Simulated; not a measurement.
End structure of O on the unreconstructed (0001) surface of MoP (top plane Mo), one in a 1x1 cell, started at the site 'top Mo':

```xyz
8
Lattice="3.2423 0.0000 0.0000 -1.6211 2.8079 0.0000 0.0000 0.0000 29.0000" Properties=species:S:1:pos:R:3 pbc="T T T"
Mo     0.0000     0.0000     9.8026
P      1.6211     0.9360    11.2204
Mo     0.0000     0.0000    12.8981
P      1.6211     0.9360    14.4914
Mo     0.0000     0.0000    16.0916
P      1.6211     0.9360    17.7064
Mo     0.0000     0.0000    19.3451
O      3.2423     0.0000    21.0376
```

Slab: 8 atoms, 9.4 Å thick at the start under the adsorbate (thin: gaps and levels are the slab's own); k 10x10x1, smearing 0.1 eV, dipole-corrected; 3 atoms held, the rest relaxed; symmetry of the start imposed; spin-polarised, no spin-orbit, no U, no dispersion correction. The starting moment vanished.

More negative is more strongly bound.

Task: Give the adsorption energy against ½ O2(g) at the level PBE.

Result: -2.86 eV

Task: What work function of the top face does PBE give?

Result: 7.14 eV

Task: What is the computed change of the work function (PBE)?

Result: 3.01 eV

Task: What change in the top vacuum level relative to the bottom one, from the same slab when clean, does PBE give?

Result: 3.02 eV
